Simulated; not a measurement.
## A computed series for KF: response to strain

The reference is KF in the rock salt structure (space group Fm-3m, No. 225).

```
KF
1.0
    0.00000     2.65339     2.65339
    2.65339     0.00000     2.65339
    2.65339     2.65339     0.00000
K F
1 1
Cartesian
  0.00000   0.00000   0.00000
  2.65339   2.65339   2.65339
```

Cartesian axes are those of the cell as printed.

Strains are applied to the cell and any free atomic positions relax; under biaxial strain the out-of-plane vector relaxes too.

Method: PBEsol (PAW; 420 eV plane waves; without spin-orbit coupling).

Notes on the quantities. energy relative to the base: free energy F; in-plane stress: mean in-plane stress (compression positive).

| variant | energy relative to the base | in-plane stress | shortest interatomic distance |
|---|---|---|---|
| base | 0 meV/atom | – | 2.653 Å |
| biaxial strain −3.00 %, plane normal [001], relaxed out of plane | +9.4 meV/atom | +2.9 GPa | 2.574 Å |
| biaxial strain −2.50 %, plane normal [001], relaxed out of plane | +6.4 meV/atom | … | 2.587 Å |
| biaxial strain −1.50 %, plane normal [001], relaxed out of plane | … | +1.3 GPa | 2.614 Å |
| biaxial strain −1.00 %, plane normal [001], relaxed out of plane | +0.9 meV/atom | +0.8 GPa | 2.627 Å |
| biaxial strain −0.50 %, plane normal [001], relaxed out of plane | +0.2 meV/atom | +0.4 GPa | … |
| biaxial strain +0.50 %, plane normal [001], relaxed out of plane | +0.3 meV/atom | -0.4 GPa | 2.647 Å |
| biaxial strain +1.50 %, plane normal [001], relaxed out of plane | +2.0 meV/atom | -1.1 GPa | 2.636 Å |
| biaxial strain +2.00 %, plane normal [001], relaxed out of plane | +3.4 meV/atom | -1.4 GPa | 2.631 Å |
| biaxial strain +3.00 %, plane normal [001], relaxed out of plane | +7.2 meV/atom | -1.9 GPa | 2.621 Å |

Question: Complete the table.

Answer: 
- biaxial strain −2.50 %, plane normal [001], relaxed out of plane, in-plane stress: +2.4 GPa
- biaxial strain −1.50 %, plane normal [001], relaxed out of plane, energy relative to the base: +2.2 meV/atom
- biaxial strain −0.50 %, plane normal [001], relaxed out of plane, shortest interatomic distance: 2.640 Å

Whether these cells are dynamically stable was not tested.
